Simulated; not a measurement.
# Computed paths: interstitial Na in BaS (Fm-3m), charge state +1

Defect migration in BaS (Fm-3m): interstitial Na, charge state +1. The numbers are results of PBE, PAW (plane waves to 420 eV), not measurements.

64-site cell at the relaxed PBE lattice, the Γ point alone, smearing 0.01 eV, spin-restricted, no finite-size correction. Energies are static. Spin-orbit coupling is left out. The charge state is imposed; whether it is stable for some Fermi level was not computed. Sites that were not tried may lie lower.

Barriers: single points on a 2×2×2 k-point mesh shifted by half a step at the bands' geometries.

| Route | Start site over the lowest site run (eV) | Hop (Å) | Forward barrier (eV) | Backward barrier (eV) | Neighbours at the start | Neighbours at the saddle | Saddle order | Forward, on the band's own sampling (eV) |
|---|---|---|---|---|---|---|---|---|
| Na hops directly between neighbouring voids; the host atoms around it only relax | 0.00 | 3.21 | 1.10 | 1.10 | 4 Ba at 3.10; 4 S at 2.67 Å | 2 Ba at 2.90; 2 S at 2.47 Å | first order | 1.06 |

Paths come from CI-NEB runs.
